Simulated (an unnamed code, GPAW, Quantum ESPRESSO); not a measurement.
Code comparison for Zr4Al3 (P6/mmm, 7 atoms in the cell)

Self-consistent single point.

```xyz
7
Lattice="5.4691 0.0000 0.0000 -2.7345 4.7364 0.0000 0.0000 0.0000 5.4291" Properties=species:S:1:pos:R:3 pbc="T T T"
Zr     0.0000     0.0000     1.4134
Zr     0.0000     0.0000     4.0157
Zr     0.0000     3.1576     2.7146
Zr     2.7345     1.5788     2.7146
Al    -1.3673     2.3682     0.0000
Al     2.7345     0.0000     0.0000
Al     1.3673     2.3682     0.0000
```

Shared settings, as the unnamed code writes them: kpoints.mp_grid.grid = 6 6 5; scf.occupations.method = fermi_dirac; scf.occupations.width = 0.1 eV. Potentials and cutoffs stand in the table.

```csv
code,model,pressure (GPa),largest force (eV/Å),cutoff
GPAW,"LDA (Perdew-Wang 92), GPAW PAW datasets LDA (gpaw-data 1.0.1)",-7.69,0.020,550 eV
unnamed code,"LDA (PW92), PAW files made with PBE",-7.32,0.005,420 eV
Quantum ESPRESSO,"LDA (PW92), PseudoDojo standard norm-conserving (LDA) pseudopotentials",-7.43,0.023,70 Ry
```

The spread over the programs that give each value: pressure within 0.37 GPa. The largest forces are magnitudes and hide a difference in sign: along c, the force on the first Zr atom is +0.020 eV/Å in GPAW, -0.005 in the unnamed code and -0.023 in Quantum ESPRESSO.

The unnamed code's pressure is given at a fixed set of plane waves, as the other plane-wave codes print theirs.

On the base mesh (5 5 4) the same programs gave: the unnamed code pressure -7.04 GPa; Quantum ESPRESSO pressure -7.15 GPa; GPAW pressure -7.42 GPa. There the force on the first Zr atom along c was +0.054 eV/Å in the unnamed code, +0.034 in Quantum ESPRESSO and +0.073 in GPAW, so the change of mesh moves this force by more than the programs differ, and the small forces in the table aren't converged with the mesh.

The starting cell comes from a database of computed structures (which also holds hypothetical and non-ambient phases and stackings), without a prior relaxation at this level. Its lattice was rescaled by a random factor within 2.5 % of one.

Keys are those of the unnamed code.
